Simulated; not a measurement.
# VCu3O4 under a change: uniaxial stress, 5 GPa tension along x

Base system: VCu3O4 (space group I-42m, No. 121; a = 4.5054 Å, c = 8.8738 Å; a cell from a computed database, its experimental status unchecked). Axes: x, y, z lie along a, b, c of the conventional cell.

Modification: uniaxial stress, 5 GPa tension along x, with the cell and atoms free to relax against it.

Method: PBEsol, spin-orbit coupling left out. Settings: 10×10×10 k-points, 0.05 eV Fermi–Dirac smearing.

| quantity | base | changed | shift |
|---|---|---|---|
| volume per atom | 11.26 Å³ | 11.08 Å³ | -0.18 Å³ |
| space group | I-42m (No. 121) | I222 (No. 23) | – |
| shortest interatomic distance | 1.763 Å | 1.762 Å | -0.001 Å |
| energy relative to the base (free energy F) | 0 meV/atom | +11 meV/atom | +11 meV/atom |
| band gap (uncertain: the Fermi level lies in a band; the base alone) | 0.11 eV | 0.55 eV | +0.447 eV |
| strain response (xx, yy, zz) | – | (+13.30, −8.37, −5.23) % | – |

Beyond what the load breaks, stability against distortions was not tested. Seeded moments were not kept for the base. No Hubbard U is applied. All final runs are without spin polarisation. A zero or small gap of VCu3O4 can be the functional's error rather than a property of the material.
